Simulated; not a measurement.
For TaSe₂ (P-3m1, No. 164, 3 atoms in the cell; start mp-11324; undistorted form, which takes a superstructure on cooling), LDA (PAW) gives:

```
Quantity                    Value
-------------------  ------------
lattice constant a        3.405 Å
lattice parameter c       6.099 Å
cohesive energy      6.37 eV/atom
```

Task: What does PBE-D3(BJ) (plane waves, PAW) give for the same quantities?

Result: 
- lattice constant a: 3.441 Å (rises by 1.1 %)
- lattice parameter c: 6.144 Å (increases by 0.7 %)
- cohesive energy: 5.70 eV/atom (falls by 0.67 eV/atom)

Changes are worked out from the printed values. The cohesive energies refer to different states of the free Ta atom: 5 unpaired electrons under LDA, 3 under PBE (as in the real atom's ground state). Their difference is thus not one of the crystal's binding alone.

Unless a cell is named, each level is at its own relaxed cell (LDA 20.41, PBE-D3(BJ) 21.00 Å³/atom).

Levels without +SOC leave out spin–orbit coupling, which shifts energies and cells of such heavy elements.

Caveats: the relaxation could not lower the start's symmetry, so the cell can be a saddle point above a distorted one (LDA, PBE-D3(BJ)). The program's density-functional and Hartree–Fock values are scalar-relativistic unless marked +SOC, with PAW data made under PBE.

A start named mp-… is a Materials Project structure, which need not be a measured phase.
